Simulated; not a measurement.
For CaScO3 (model structure, started from the PbTiO3 type, P4mm, No. 99, 5 atoms in the cell), PBEsol (plane waves, PAW) gives:

| Item | Result |
|---|---|
| lattice constant a | 4.043 Å |
| lattice parameter c | 4.141 Å |
| bulk modulus | 95.6 GPa |
| cohesive energy | 6.11 eV/atom |

Question: What does r²SCAN (PAW) give for the same quantities?

Answer: 
- lattice constant a: 4.065 Å (rises by 0.5 %)
- lattice parameter c: 4.152 Å (goes up by 0.3 %)
- bulk modulus: 96.7 GPa (grows by 1.2 %)
- cohesive energy: 5.81 eV/atom (drops by 0.30 eV/atom)

Changes are worked out from the printed values.

Unless a cell is named, each level is at its own relaxed cell (PBEsol 13.54, r²SCAN 13.72 Å³/atom).

Caveats: the crystal was run without spin polarisation at both levels. Its odd electron count leaves a hole in the oxygen 2p bands, which could carry a magnetic moment and shift these values. The bulk modulus is −V dP/dV from two relaxed cells at ±2 % in volume (PBEsol, r²SCAN). The program's density-functional and Hartree–Fock values are scalar-relativistic unless marked +SOC, with PAW data made under PBE.

A model structure was made by putting elements into a prototype or built by hand; it is no filed structure, need not be a known phase, and can be a saddle point held by its symmetry.

The program is a code for electronic structure.
